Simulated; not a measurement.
Adsorption energy and surface dipole of F on the 1x1 (110) surface of 3C silicon carbide (cut with top plane C + Si), one in a 2x2 cell, started at the site 'top Si', worked from the runs' numbers; total energies count from the potentials' own zero.

Host crystal: 3C silicon carbide, with a band gap (PBE, scalar-relativistic without spin-orbit coupling).

These are PBE (plane waves to 420 eV, PAW) values and carry that method's errors.

Slab: 49 atoms, 7.7 Å thick at the start under the adsorbate (thin: gaps and levels are the slab's own); k 3x3x1, smearing 0.01 eV, dipole-corrected; 24 atoms held, the rest relaxed; symmetry of the start imposed; spin-polarised, ending with about 1.0 μB a cell; orders that need a larger cell were not tried, no spin-orbit, no U, no dispersion correction. At the end it is bonded to Si. In PBE it is, or lies within 0.03 eV of, the lowest of the starts that converged.

| quantity | value |
|---|---|
| slab with the adsorbate | -22081.914 eV |
| clean slab, same cell and mesh | -21272.177 eV |
| reference, ½ F2(g) | -805.593 eV |
| area of the cell | 54.26 Å² |
| change of the step from the bottom to the top vacuum level | 0.311 eV |

Task: What is the adsorption energy against this reference?

Result: E(slab + adsorbate) − E(slab) − E(reference) = -4.14 eV, so in this state the adsorbate is more stable than in the reference, at a coverage of 1.84 a nm².

Task: What dipole does adsorption add to the slab along the outward normal (Helmholtz relation, ε₀ = 0.005526 e/(V·Å))?

Result: p = −ε₀·A·ΔV = -0.093 e·Å = -0.45 D; its negative end points to the vacuum, which raises the vacuum level.
